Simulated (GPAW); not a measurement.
**A short convergence ladder for SnTe (Fm-3m, 2 atoms in the cell)**

```xyz
2
Lattice="0.0000 3.1442 3.1442 3.1442 0.0000 3.1442 3.1442 3.1442 0.0000" Properties=species:S:1:pos:R:3 pbc="T T T"
Sn     0.0000     0.0000     0.0000
Te     3.1442     3.1442     3.1442
```

Base method: PBEsol, GPAW PAW datasets PBEsol (made by gpaw-setup) (plane waves; GPAW 25.7.0).

Base settings: mode = pw; ecut = 550 eV; xc = PBEsol; kpts = 6 6 6; mesh shift (steps) = 0 0 0; occupations.name = fermi-dirac; occupations.width = 0.01 eV; nbands = -4; convergence.density = 1e-05 e/electron; convergence.bands = -2.

**The force threshold of a relaxation**

On SnTe (I4mm, 2 atoms in the cell): one atom moved by 0.15 angstrom along a cubic axis. Symmetry keeps the atoms on that axis, so the relaxed structure need not be the lowest one.

In this ladder: optimizer = LBFGS.

The mesh stays at the base's, so the ladder's end is converged at best in this setting alone.

Only quantities that move along the ladder and can be compared are tabulated.

```csv
fmax,free energy less the last step's (meV/atom),largest force left (eV/Å),relaxation steps
0.2 eV/Å,0.35,0.0428,0
0.1 eV/Å,0.35,0.0428,0
0.05 eV/Å,0.35,0.0428,0
0.03 eV/Å,0.02,0.0094,2
0.02 eV/Å,0.02,0.0094,2
0.01 eV/Å,0.02,0.0094,2
0.005 eV/Å,0.00,0.0023,3
0.001 eV/Å,0.00,0.0002,4
```

Coarsest fmax that holds the free energy within 0.2 meV/atom of the last step, with all finer ones: 0.03 eV/Å; the step before is off by 0.35 meV/atom.

Coarsest fmax that holds the largest force left within 0.01 eV/Å of the last step, with all finer ones: 0.03 eV/Å; the step before is off by 0.043 eV/Å.

Two neighbours can agree and both be off: 0.2 eV/Å and 0.1 eV/Å differ by 0.00 meV/atom in the free energy, yet lie about 0.35 meV/atom from the last step.

On the base run: the starting cell has typed, rounded lattice constants, without a prior relaxation at this level. Its lattice was rescaled by up to half a per cent.
